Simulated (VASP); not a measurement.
# MgSe: band gap against strain

MgSe (rock salt, Fm-3m, 20.209 Å³/atom and stress up to 0.01 GPa in the relaxed cell, cube axes along x, y and z) under an equal strain ε along x and y, with z held. PBEsol in VASP (plane waves, PAW), 480 eV, 10×10×10 Γ-centred mesh, Gaussian smearing 0.05 eV; ions are relaxed, or left where forces stay under 0.02 eV/Å, within the symmetry of each cell. Gaps are the smallest on the run's k-mesh, which can miss an edge that lies off it, without spin-orbit coupling; in all rows the valence edge lies at Γ and the conduction edge at about 1.2 Å⁻¹ from Γ.

Here s stands for strain and Eg for gap.

| strain (%) | gap (eV) |
|---|---|
| 0.00 | 1.77 |
| 0.50 | 1.73 |
| 1.00 | 1.69 |
| 1.50 | 1.65 |
| 3.00 | ? |

Fit Eg against s with a straight line, and predict the withheld value at s = 3.00.

Means: s 0.75000, Eg 1.710. About the means, the sum of products is -0.10000 and the sum of squares of s is 1.2500; the slope is their ratio. Least squares gives Eg = 1.770 - 0.0800·s. Residuals (row less fit): 0.000, 0.000, 0.000, 0.000; standard error 0.000 (degrees of freedom: 2). Over these rows the gap moves by about -8 eV per unit strain; the rounding of the gaps to 0.01 eV limits this slope, and any extrapolation from it, more than the scatter does. At the withheld row, Eg = 1.770 - 0.0800 × 3.0 = 1.530 eV. The calculation gives 1.55 eV, 0.020 eV above the prediction (9.1 % of the range of Eg in the table). The row lies outside the fitted rows, so this is an extrapolation. The scatter of the fitted rows lies at the last printed digit.

Spin-orbit coupling is left out, which can shift this property for MgSe. Rows are the converged runs of the series near zero and its far end, less any whose ions stayed unrelaxed beside relaxed ones; series whose fitted rows scatter by over a few per cent of the range, as at a crossing or softening among them, aren't shown in this form. Most that stay on the fit to the last digits aren't either.
